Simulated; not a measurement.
Effective masses and thermopower of LiNbO3 (R-3c)

Input:

```xyz
10
Lattice="2.5912 1.4960 4.5491 -2.5912 1.4960 4.5491 0.0000 -2.9921 4.5491" Properties=species:S:1:pos:R:3 pbc="T T T"
Li     0.0000     0.0000     3.4118
Li     0.0000     0.0000    10.2355
Nb     0.0000     0.0000     6.8237
Nb     0.0000     0.0000     0.0000
O     -0.6239    -1.4960     5.6864
O      0.6239     1.4960     7.9609
O      1.6076     0.2077     5.6864
O     -1.6076    -0.2077     7.9609
O     -0.9836     1.2884     5.6864
O      0.9836    -1.2884     7.9609
```

All values below come from PBEsol with spin-orbit coupling, rigid bands (plane waves, PAW). Condition of this run: spin-orbit coupling switched on. Geometry: cell and atoms relaxed with PBEsol.

```yaml
band_gap: 2.55 eV
electron conductivity mass (300 K, dilute): 0.72 (x), 0.72 (y), 0.48 (z) mₑ
hole conductivity mass (300 K, dilute): 2.9 (x), 2.9 (y), 2.6 (z) mₑ
effective density of states N_c (300 K): 9.8e19 cm⁻³
effective density of states N_v (300 K): 5.5e20 cm⁻³
density_of_states_mass_electrons: 2.5 mₑ
density_of_states_mass_holes: 7.8 mₑ
Seebeck coefficient, n-type 1e19 cm⁻³, 300 K: -423 μV/K
best n-type power factor at 300 K for τ = 10 fs (best axis; densities from 1e16 to 1e21 cm⁻³ tried, whether or not they can be reached): 41 μW/(cm·K²) at 3e20 cm⁻³
Seebeck coefficient, p-type 1e19 cm⁻³, 300 K: 545 μV/K
```

Rigid bands; masses and Seebeck coefficients take one relaxation time τ for all states and one kind of carrier; polarons and phonon drag are left out.

LiNbO3 (R-3c) is not the form stable at room temperature and pressure; it is a metastable, high-pressure, high- or low-temperature or hypothetical form.
